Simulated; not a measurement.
The parent structure is SiO2 in the rutile structure (space group P4_2/mnm, No. 136; a = 4.236 Å, c = 2.690 Å).

Computed with PBE, PAW, 420 eV (scalar-relativistic without spin-orbit coupling).

Its conduction minimum is a single valley at Γ with mass 0.42 mₑ.

Now apply this change: electron doping at 2.0×10^22 cm⁻³ (0.966 per cell), with a uniform compensating background at fixed cell and a 300 K Fermi–Dirac width.

**Question.** Where would a parabolic band put the Fermi level, and where does the calculation put it?

**Answer.** k_F = (3π²n)^(1/3) = 0.840 Å⁻¹, so ħ²k_F²/2m = 6.4 eV above the band edge at zero temperature. The calculation gives 2.35 eV (to 0.05 eV): the band is strongly non-parabolic or higher valleys fill at this density.

Carriers are added with a uniform compensating background; total energy and stress of such cells depend on the potential's zero and are not compared; many-body gap narrowing is missing at this level. The levels and masses belong to the bands next to the band gap. Effective masses come from finite differences of ±0.01 Å⁻¹. Stability against distortions was not tested.
